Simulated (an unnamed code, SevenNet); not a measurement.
For LaC2 (I4/mmm, No. 139), the machine-learned potential SevenNet-l3i5 (trained on PBE and PBE+U data) gives:

```
Property              Result
-------------------  -------
lattice parameter a  3.949 Å
c axis length        6.578 Å
```

**Question.** What does r²SCAN (plane waves, PAW; the unnamed code) give for the same quantities?

**Answer.** 
- lattice constant a: 3.954 Å (goes up by 0.1 %)
- lattice parameter c: 6.575 Å (stays essentially unchanged)

Changes are worked out from the printed values.

Unless a cell is named, each level is at its own relaxed cell (SevenNet-l3i5 17.10, r²SCAN 17.14 Å³/atom).

The unnamed code's density-functional and Hartree–Fock values are scalar-relativistic unless marked +SOC, with PAW data made under PBE.
